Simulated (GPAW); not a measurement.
# GPAW run on GeO2 (P1, 6 atoms in the cell): self-consistent single point

Method: PBE, LCAO dzp, GPAW PAW datasets PBE (gpaw-data 1.0.1) (GPAW).

Input:

```python
from ase import Atoms
from ase.dft.kpoints import monkhorst_pack
from gpaw import GPAW

atoms = Atoms(['Ge', 'Ge', 'O', 'O', 'O', 'O'],
              cell=[[4.412420, 0.000000, 0.000000],
                    [0.000000, 4.412420, 0.000000],
                    [0.000000, 0.000000, 2.876510]],
              scaled_positions=[[0.501288, 0.498081, 0.497007],
                                [0.003617, 0.005986, 0.004878],
                                [0.696022, 0.696567, 0.004331],
                                [0.295161, 0.303032, -0.002007],
                                [0.811682, 0.195227, 0.500408],
                                [0.192230, 0.801107, 0.495384]],
              pbc=True)

calc = GPAW(mode='lcao',
            h=0.2,
            basis='dzp',
            xc='PBE',
            kpts=monkhorst_pack((3, 3, 5)) + [0.5 / 3, 0.5 / 3, 0.5 / 5],
            occupations={'name': 'fixed-uniform'},
            convergence={'forces': 0.001},
            symmetry={'symmorphic': False, 'tolerance': 0.0005},
            maxiter=120)

atoms.calc = calc

energy = atoms.get_potential_energy()
print('Energy (eV):', round(energy, 6))
forces = atoms.get_forces()
print('Forces (eV/Ang):')
print(forces.round(5))
```

Output, abridged:

```
Input parameters:
  basis: dzp
  convergence: {forces: 0.001}
  h: 0.2
  kpts: [[-0.16666667 -0.16666667 -0.3       ],
         [-0.16666667 -0.16666667 -0.1       ],
         [-0.16666667 -0.16666667  0.1       ],
         ...,
         [ 0.5         0.5         0.1       ],
         [ 0.5         0.5         0.3       ],
         [ 0.5         0.5         0.5       ]]
  maxiter: 120
  mode: lcao
  occupations: {name: fixed-uniform}
  symmetry: {symmorphic: False,
             tolerance: 0.0005}
  xc: PBE

species:
  Ge:
    name: Germanium
    Z: 32.0
    valence: 4
    core: 28
    charge: 0.0
    file: Ge.PBE.gz

    # LCAO basis set for Ge:
    #   Name: dzp
    #   File: Ge.dzp.basis.gz
    #   Number of radial functions: 5
    #   Number of spherical harmonics: 13
    #     l=0, rc=6.6406 Bohr: 4s-sz confined orbital
    #     l=1, rc=8.9688 Bohr: 4p-sz confined orbital
    #     l=0, rc=3.7500 Bohr: 4s-dz split-valence wave
    #     l=1, rc=5.3281 Bohr: 4p-dz split-valence wave
    #     l=2, rc=8.9688 Bohr: d-type Gaussian polarization
    #   Number of RI-basis functions 0

  O:
    name: Oxygen
    Z: 8.0
    valence: 6
    core: 2
    charge: 0.0
    file: O.PBE.gz

    # LCAO basis set for O:
    #   Name: dzp
    #   File: O.dzp.basis.gz
    #   Number of radial functions: 5
    #   Number of spherical harmonics: 13
    #     l=0, rc=4.3438 Bohr: 2s-sz confined orbital
    #     l=1, rc=5.3906 Bohr: 2p-sz confined orbital
    #     l=0, rc=2.2969 Bohr: 2s-dz split-valence wave
    #     l=1, rc=2.8906 Bohr: 2p-dz split-valence wave
    #     l=2, rc=5.3906 Bohr: d-type Gaussian polarization
    #   Number of RI-basis functions 0

Reference energy: -122358.684910  # eV

Spin-paired calculation

Convergence criteria:
 Maximum [total energy] change in last 3 cyles: 0.0005 eV / valence electron
 Maximum integral of absolute [dens]ity change: 0.0001 electrons / valence electron
 Maximum integral of absolute [eigenst]ate change: 4e-08 eV^2 / valence electron
 Maximum change in the atomic [forces] across last 2 cycles: 0.001 eV/Ang OR
Maximum error relative to the maximum force is below inf
 Maximum number of scf [iter]ations: 120

Symmetries present (total): 1
Symmetries with fractional translations: 0
45 k-points: 3 x 3 x 5 Monkhorst-Pack grid + [1/6,1/6,1/10]
23 k-points in the irreducible part of the Brillouin zone
       k-points in crystal coordinates                weights
   0:     0.16666667   -0.16666667   -0.30000000          2/45
   1:     0.16666667   -0.16666667   -0.10000000          2/45
   2:     0.16666667   -0.16666667    0.10000000          2/45
   [... 7 lines left out ...]
          ...
  22:     0.50000000    0.50000000    0.50000000          1/45

Wave functions: LCAO
  Diagonalizer: Serial LAPACK
  Atomic Correction: dense with blas
  Data-type: complex

Occupation numbers: # Uniform distribution of occupation numbers

Eigensolver
   LCAO using direct dense diagonalizer

Densities:
  Coarse grid: 24*24*16 grid
  Fine grid: 48*48*32 grid
  Total Charge: 0.000000

Density mixing:
  Method: separate
  Backend: pulay
  Linear mixing parameter: 0.05
  old densities: 5
  Damping of long wavelength oscillations: 50

Hamiltonian:
  XC and Coulomb potentials evaluated on a 48*48*32 grid
  Interpolation: tri-quintic (5. degree polynomial)
  Poisson solver: FastPoissonSolver using
    Stencil: 6*3+1=19 point O(h^6) finite-difference Laplacian
    FFT axes: [np.int64(0), np.int64(1), np.int64(2)]
    FST axes: []

XC parameters: PBE with 2 nearest neighbor stencil

Number of atoms: 6
Number of atomic orbitals: 78
Number of bands in calculation: 24
Number of valence electrons: 32
Bands to converge: occupied

Density initialized from atomic densities
Positions:
   0 Ge     2.211893    2.197743    1.429646    ( 0.0000,  0.0000,  0.0000)
   1 Ge     0.015960    0.026413    0.014032    ( 0.0000,  0.0000,  0.0000)
   2 O      3.071141    3.073546    0.012458    ( 0.0000,  0.0000,  0.0000)
   3 O      1.302374    1.337104   -0.005773    ( 0.0000,  0.0000,  0.0000)
   4 O      3.581482    0.861424    1.439429    ( 0.0000,  0.0000,  0.0000)
   5 O      0.848199    3.534821    1.424977    ( 0.0000,  0.0000,  0.0000)

Unit cell:
           periodic     x           y           z      points  spacing
  1. axis:    yes    4.412420    0.000000    0.000000    24     0.1839
  2. axis:    yes    0.000000    4.412420    0.000000    24     0.1839
  3. axis:    yes    0.000000    0.000000    2.876510    16     0.1798

  Lengths:   4.412420   4.412420   2.876510
  Angles:   90.000000  90.000000  90.000000

Effective grid spacing dv^(1/3) = 0.1825

     iter     time        total  log10-change:
                         energy   eigst   dens  force
iter:   1 --:--:--   -39.871117        c
iter:   2 --:--:--   -38.927554        c -0.81
iter:   3 --:--:--   -35.954774        c -0.86
iter:   4 --:--:--   -36.095738        c -1.32
iter:   5 --:--:--   -35.855506        c -1.39
iter:   6 --:--:--   -35.854211        c -2.31
iter:   7 --:--:--   -35.854547c       c -2.46
iter:   8 --:--:--   -35.851808c       c -2.42
iter:   9 --:--:--   -35.851802c       c -3.40
iter:  10 --:--:--   -35.851776c       c -3.44
iter:  11 --:--:--   -35.851775c       c -3.98
iter:  12 --:--:--   -35.851775c       c -3.99
iter:  13 --:--:--   -35.851774c       c -4.02c
iter:  14 --:--:--   -35.851774c       c -4.75c -3.58c

Converged after 14 iterations.

Dipole moment: (-1.629556, -2.104853, -3.665754) |e|*Ang

Energy contributions relative to reference atoms: (reference = -122358.684910)

Kinetic:       +100.482376
Potential:      -86.327425
External:        +0.000000
XC:             -51.222085
Entropy (-ST):   +0.000000
Local:           +1.215360
SIC:             +0.000000
--------------------------
Free energy:    -35.851774
Extrapolated:   -35.851774

Showing only first 2 kpts
 Kpt  Band  Eigenvalues  Occupancy
  0    14      6.28290    2.00000
  0    15      6.75778    2.00000
  0    16     12.25688    0.00000
  0    17     14.37382    0.00000

  1    14      6.62125    2.00000
  1    15      7.25967    2.00000
  1    16     10.59839    0.00000
  1    17     13.70231    0.00000

Fermi level: 8.91306

Gap: 3.293 eV
Transition (v -> c):
  (s=0, k=6, n=15, [0.17, 0.17, -0.10]) -> (s=0, k=7, n=16, [0.17, 0.17, 0.10])
Direct/indirect transitions are different
Direct gap: 3.294 eV
Transition at: (s=0, k=7, n=15, [0.17, 0.17, 0.10])
Energy (eV): -35.851774

Forces in eV/Ang:
  0 Ge   -0.07681    0.24773    0.25069
  1 Ge   -0.24740   -1.27057   -0.47754
  2 O    -0.27537   -0.25641   -0.37276
  3 O     1.29511    0.87349   -0.04432
  4 O    -0.83032    0.50966    0.19498
  5 O     0.18225   -0.09805    0.42364
```

The run converged in 14 iterations.

The starting cell comes from a database of computed structures (which also holds hypothetical and non-ambient phases and stackings), without a prior relaxation at this level. Its atoms were displaced at random from the sites of space group no. 136. Values carry the incompleteness of an atom-centred basis. Forces in this geometry exceed 1 eV/Å.

Cost on one core of a shared machine: roughly 2 min.
